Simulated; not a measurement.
Consider Ga$_{2}$O$_{3}$ in the corundum structure (space group R-3c, No. 167; a = 4.950 Å, c = 13.306 Å (hexagonal axes)).

The values are results of LDA, PAW, 420 eV (without spin-orbit coupling), not measurements.

Strains are applied to the cell and any free atomic positions relax.

One change was made to it. Results:

| quantity | base | after |
|---|---|---|
| mean gap deformation potential ΔEg/Δln V | – | -11.2 eV |
| smallest direct gap | 3.31 eV | 3.58 eV |
| electron mass | 0.24 mₑ (at Γ) | 0.26 mₑ (at Γ) |

**Question.** What was done to the base?
A) isotropic strain −2.25 %
B) isotropic strain −1.50 %
C) isotropic strain −0.75 %
D) isotropic strain −3.00 %

**Answer.** C, isotropic strain −0.75 %. For comparison, the electron mass in the other runs: isotropic strain −2.25 % gives 0.28 mₑ (at Γ); isotropic strain −3.00 % gives 0.29 mₑ (at Γ); isotropic strain −1.50 % gives 0.27 mₑ (at Γ).

Effective masses come from finite differences of ±0.01 Å⁻¹. Whether these cells are dynamically stable was not tested.
